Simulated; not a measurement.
The parent structure is As in the A7 type structure (space group R-3m, No. 166; a = 3.761 Å, c = 10.734 Å (hexagonal axes); layered).

Level of theory: r2SCAN+rVV10 (PAW, scalar-relativistic without spin-orbit coupling).

One change was made to it. Results:

```json
[
 {"quantity": "shortest interatomic distance", "base": "4.757 bohr", "after": "5.048 bohr"},
 {"quantity": "density", "base": "5.68 g/cm³", "after": "6.33 g/cm³"},
 {"quantity": "band gap", "base": "zero", "after": "zero"}
]
```

Task: Which of these changes matches the shifts?
A) As → Ge
B) As → In
C) As → Pb

Result: A, As → Ge. For comparison, the shortest interatomic distance in the other runs: As → In gives 5.787 bohr; As → Pb gives 6.064 bohr.

Whether these cells are dynamically stable was not tested. As relaxed here, Ge is a hypothetical phase, not in the database extracts checked. For In in this form, whether it has been made was not checked. Ge (to Pm-3m), In and Pb changed shape or symmetry markedly on relaxing and may have left the parent's structure type. This is not the structure that In has at room temperature and ambient pressure. This is not the structure that Pb has at room temperature and ambient pressure.
